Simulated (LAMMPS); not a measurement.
Molecular dynamics of a symmetric tilt boundary about [1-10] in Cu (fcc), boundary plane (332).

Method: classical MD, pair style eam/alloy, file CuNi.eam.alloy; code LAMMPS.

Σ11, energy 0.72 J/m² at 0 K; heated in steps, 60 ps sampled at each, free outer surfaces; steps at which the grains lost their order are left out.

```tsv
T (K)	disordered width (Å)	disordered share in the grains
679	0.0	0.00
951	0.1	0.00
1086	?	0.01
1222	?	0.02
```

Complete the blanks.


- 1222, disordered width (Å): 0.4
- 1086, disordered width (Å): 0.2
